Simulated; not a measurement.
## Input and output of a self-consistent single point for I (Cmce, 4 atoms in the cell) (unnamed code)

Computed with PBE, PAW files (plane waves; the unnamed code).

Input as run:

Unnamed-code input:
```yaml
crystal:
  lattice:
    - [2.402904, -3.646996, 0.000000]
    - [2.402904, 3.646996, 0.000000]
    - [0.000000, 0.000000, 9.822307]
  atoms:
    - { symbol: I, position: [0.846000, 0.846000, 0.883000] }
    - { symbol: I, position: [0.654000, 0.654000, 0.383000] }
    - { symbol: I, position: [0.346000, 0.346000, 0.617000] }
    - { symbol: I, position: [0.154000, 0.154000, 0.117000] }
basis:
  ecutwfc: 420.0
kpoints:
  mp_grid: { grid: [4, 4, 2] }
hamiltonian:
  xc: pbe
  pseudopotentials: { paw: { folder: ./paw }, kind: paw }
scf:
  occupations: { method: fermi_dirac, width: 0.01 }
output:
  forces: true
  eigenvalues: true
  stress: true
```

Log, with long lists cut:

```
WARN dft: RAYON_NUM_THREADS=1 ignored (pool sized by the plan → 1); use --threads N
Pseudopotentials: kind: paw
Pseudopotential: I, paw, valence charge 17
Crystal: 4 atoms, lattice volume = 172.153 Å³
Basis set: ecut = 420 eV, 3341 PW (Γ), exchange–correlation on 60×60×144 points (8 copies of the dense FFT grid, shifted against one another)
Bands: 41, of which v1, the nominal top of the filled ones, is band 34 counted from 1 (33 counted from 0)
Symmetry: 8 space group operations
Space group: Cmce (ITA 64), of the structure as read, at distance tolerance 5.6e-5 Å
k-points: 14 of 32
Initial density: superposition of atomic densities (chi_scale 0.1, normalization cell)
Initial wavefunctions: pseudopotential atomic-orbital guess
Eigensolver: davidson
Functional: x = pbe(κ = 0.804, μ = 0.2195149727645171), c = pbe(β = 0.06672455060314922)
SCF iter   1: F=—  HF=-30052.158281 eV  |F-HF|=—  |Δ(HF+E_count)|=         —  Δρ=2.24e-2  dr2=7.48e-1  ethr=3.10e-3  ⟨swp⟩=9.9  Hψ=2762  notcnv=0
all-band conjugate gradients solve this SCF's bands
preconditioner: auto → Resta (q_TF=auto, 2.337 Å⁻¹)
SCF iter   2: F=—  HF=-30051.975285 eV  |F-HF|=—  |Δ(HF+E_count)|=   1.83e-1  Δρ=1.20e-2  dr2=2.21e-1  ethr=1.10e-3  ⟨swp⟩=2.9  Hψ=774  notcnv=0  defer=26
SCF iter   3: F=—  HF=-30051.909524 eV  |F-HF|=—  |Δ(HF+E_count)|=   6.58e-2  Δρ=1.22e-3  dr2=1.97e-3  ethr=3.25e-4  ⟨swp⟩=3.3  Hψ=887  notcnv=0  defer=27
SCF iter   4: F=—  HF=-30051.910882 eV  |F-HF|=—  |Δ(HF+E_count)|=   1.36e-3  Δρ=4.82e-4  dr2=4.07e-4  ethr=2.89e-6  ⟨swp⟩=3.6  Hψ=1196  notcnv=0  defer=27
SCF iter   5: F=—  HF=-30051.911146 eV  |F-HF|=—  |Δ(HF+E_count)|=   2.64e-4  Δρ=1.20e-4  dr2=2.72e-5  ethr=5.98e-7  ⟨swp⟩=2.0  Hψ=814  notcnv=0  defer=27
SCF iter   6: F=—  HF=-30051.911138 eV  |F-HF|=—  |Δ(HF+E_count)|=   8.74e-6  Δρ=3.55e-5  dr2=2.53e-6  ethr=4.00e-8  ⟨swp⟩=2.0  Hψ=740  notcnv=0  defer=27
SCF iter   7: F=—  HF=-30051.911141 eV  |F-HF|=—  |Δ(HF+E_count)|=   3.33e-6  Δρ=1.43e-5  dr2=2.81e-7  ethr=3.72e-9  ⟨swp⟩=2.9  Hψ=1040  notcnv=0  defer=27
SCF iter   8: F=-30051.911141 eV  HF=-30051.911141 eV  |F-HF|=6.85e-9  |Δ(HF+E_count)|=   1.81e-8  Δρ=3.15e-6  dr2=1.55e-8  ethr=1.47e-10  ⟨swp⟩=14.8  Hψ=2736  notcnv=0
SCF 1 converged in 8 iterations: F = -30051.911141 eV  dr2 = 1.55e-8
SCF converged after 8 iterations
Free energy (F): -30051.911141 eV
Harris-Foulkes:  -30051.911141 eV  (|F-HF|=6.85e-9)
Internal energy: -30051.911141 eV  (E = F + TS)
E sigma→0 (E₀):  -30051.911141 eV
Fermi energy:    5.394752 eV
--- Per-component energies (eV) ---
  E_band       = -1592.251794
  E_kinetic    = 634.411370
  E_local      = -8923.170562  (includes V_loc(G=0)·N_el)
  E_nonlocal   = 453.024822
  E_hartree    = 3991.735978
  E_xc         = -431.606845
  E_vxc        = -443.720267  (∫ρ·V_xc dr)
  E_paw        = -19124.719457  (= ΣΔE_a)
  E_vpaw       = -1296.262665  (= ΣTr[D̂ρ^β])
  E_aug_tail   = -0.009923  (compensation charges beyond the density's cutoff)
  E_ewald      = -6651.576524
  E_smearing   = -0.000000  (= −TS)
  E_closure    = -0.000000  (closes the sum)
  Σ components = -30051.911141   (vs F -30051.911141, Δ=0.00e0)
--- Forces (eV/Å), atoms counted from 1 ---
  atom   1  I     -0.12904068    -0.00000000    -0.37740650
  atom   2  I      0.12904068    -0.00000000    -0.37740650
  atom   3  I     -0.12904068    -0.00000000     0.37740650
  atom   4  I      0.12904068    -0.00000000     0.37740650
  max |Σ_I F_I| component: 2.78e-17 eV/Å
--- Stress (GPa, compression-positive) ---
        0.430430       0.000000      -0.000000
        0.000000       1.226982      -0.000000
       -0.000000      -0.000000       0.793176
  P = ⅓ Tr σ = 0.8169 GPa (8.169 kbar)
  The stress holds the Pulay correction. Without it, at fixed plane waves, as pw.x and ABINIT print it: P = 0.8046 GPa
--- Band table (eV; the first three rows and the last of 14) ---
  k-point 0: bands = ["-40.0585", "-40.0551", "-39.9660", "-39.9627", "-39.9455", "-39.9430", "-39.9201", "-39.9178", "-39.8860", "-39.8857", "-39.8607", "-39.8604", "-39.5987", "-39.5984", "-39.5966", "-39.5965", "-39.5961", "-39.5960", "-39.5934", [...]
  k-point 1: bands = ["-40.0568", "-40.0568", "-39.9643", "-39.9643", "-39.9443", "-39.9443", "-39.9189", "-39.9189", "-39.8858", "-39.8858", "-39.8606", "-39.8606", "-39.5985", "-39.5985", "-39.5963", "-39.5963", "-39.5963", "-39.5963", "-39.5930", [...]
  k-point 2: bands = ["-40.0579", "-40.0555", "-39.9656", "-39.9632", "-39.9451", "-39.9433", "-39.9198", "-39.9182", "-39.8859", "-39.8857", "-39.8606", "-39.8604", "-39.5986", "-39.5984", "-39.5963", "-39.5963", "-39.5961", "-39.5958", "-39.5935", [...]
  k-point 13: bands = ["-40.0568", "-40.0568", "-39.9643", "-39.9643", "-39.9443", "-39.9443", "-39.9189", "-39.9189", "-39.8858", "-39.8858", "-39.8605", "-39.8605", "-39.5982", "-39.5982", "-39.5962", "-39.5962", "-39.5961", "-39.5961", [...]
```

The run converged in 8 iterations.

The starting cell has typed, rounded lattice constants, without a prior relaxation at this level. Its lattice was rescaled by a random factor within 2.5 % of one. Spin-orbit coupling is off. The unnamed code's pressure includes its estimate of the finite-basis (Pulay) stress.
